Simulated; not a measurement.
The reference is PtS2 in the CdI2 type structure (space group P-3m1, No. 164; a = 3.5595 Å, c = 4.3825 Å; layered; relaxed with 0.1 eV smearing). At this level the layers are drawn much too close together: c is far shorter than in real PtS2, and the cell is metallic, where the real crystal is a semiconductor.

All numbers come from PBEsol-D3(BJ) (plane waves to 420 eV, PAW, no SOC).

Strains are applied to the cell and any free atomic positions relax.

One change was made to it. Results:

The largest internal atomic displacement comes out as 0.013 Å; the energy goes up by 1.2 meV/atom; the pressure (mean of the normal stresses, compression positive) goes from zero to -1.5 GPa.

Which of these changes matches the shifts?
A. isotropic strain +0.50 %
B. isotropic strain +2.50 %
C. isotropic strain −3.00 %

A, isotropic strain +0.50 %. For comparison, the energy relative to the base in the other runs: isotropic strain −3.00 % gives +48 meV/atom; isotropic strain +2.50 % gives +27 meV/atom.

Whether these cells are dynamically stable was not tested. The final runs are not spin-polarised.

The program is a quantum-chemistry and plane-wave code.
